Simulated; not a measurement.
The reference is BP in the zinc blende structure (space group F-43m, No. 216; a = 4.548 Å). Axes: x, y, z lie along the cube axes.

Computed with PBE, PAW, 420 eV (scalar-relativistic without spin-orbit coupling), earlier PAW set.

Strains are applied to the cell and any free atomic positions relax; under biaxial strain the out-of-plane vector relaxes too.

One change was made to it. Results:

The smallest direct gap falls by 0.267 eV to 3.13 eV; the pressure (mean of the normal stresses, compression positive) stays essentially unchanged (0.00 GPa against 0.06 GPa); the band gap decreases by 0.14 eV, from 1.25 eV to 1.11 eV.

Which of these changes matches the shifts?
A. uniaxial strain ε_zz = −1.31 %
B. tensor shear ε_xy = −1.08 %
C. biaxial strain +1.63 %, plane normal [001], relaxed out of plane
D. isotropic strain −3.43 %
E. isotropic strain +0.93 %

B, tensor shear ε_xy = −1.08 %. For comparison, the pressure in the other runs: isotropic strain −3.43 % gives 20.67 GPa; biaxial strain +1.63 %, plane normal [001], relaxed out of plane gives -3.91 GPa; isotropic strain +0.93 % gives -4.27 GPa; uniaxial strain ε_zz = −1.31 % gives 2.19 GPa.

Stability against distortions was not tested.
